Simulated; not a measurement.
**CsSnBr3: response to strain**

Consider CsSnBr$_{3}$ in the cubic perovskite structure (space group Pm-3m, No. 221).

```
CsSnBr3
1.0
    5.76446     0.00000     0.00000
    0.00000     5.76446     0.00000
    0.00000     0.00000     5.76446
Cs Sn Br
1 1 3
Cartesian
  0.00000   0.00000   0.00000
  2.88223   2.88223   2.88223
  0.00000   2.88223   2.88223
  2.88223   2.88223   0.00000
  2.88223   0.00000   2.88223
```

Cartesian axes are those of the cell as printed.

Strains are applied to the cell and any free atomic positions relax; under biaxial strain the out-of-plane vector relaxes too; under stress the whole cell relaxes.

Calculations: PBEsol (PAW, without spin-orbit coupling), earlier PAW set.

Notes on the quantities. pressure: mean of the normal stresses, compression positive.

```tsv
case	pressure	space group	volume per atom
base	0.0 GPa	Pm-3m (No. 221)	38.31 Å³
biaxial strain −3.18 %, plane normal [110], relaxed out of plane	0.9 GPa	Cmmm (No. 65)	36.98 Å³
biaxial strain +1.87 %, plane normal [110], relaxed out of plane	?	Cmmm (No. 65)	?
isotropic strain −4.54 %	4.3 GPa	Pm-3m (No. 221)	33.32 Å³
uniaxial strain ε_xx = −1.06 %	0.24 GPa	P4/mmm (No. 123)	37.90 Å³
uniaxial strain ε_xx = +3.76 %	-0.69 GPa	P4/mmm (No. 123)	39.75 Å³
tensor shear ε_yz = +3.89 %	0.02 GPa	Cmmm (No. 65)	38.25 Å³
uniaxial stress, 2 GPa compression along x	–	P4/mmm (No. 123)	37.33 Å³
tensor shear ε_xz = +1.52 %	0.00 GPa	Cmmm (No. 65)	38.30 Å³
```

Task: Complete the table.

Result: 
- biaxial strain +1.87 %, plane normal [110], relaxed out of plane, pressure: -0.41 GPa
- biaxial strain +1.87 %, plane normal [110], relaxed out of plane, volume per atom: 39.08 Å³

A case with no gap was solved on a k-mesh chosen for an insulator, which is coarse for it. Stability under load was not tested beyond the relaxation. All final runs are without spin polarisation. Many cubic perovskites are stable only at high temperature; tilts and polar distortions were not tested.
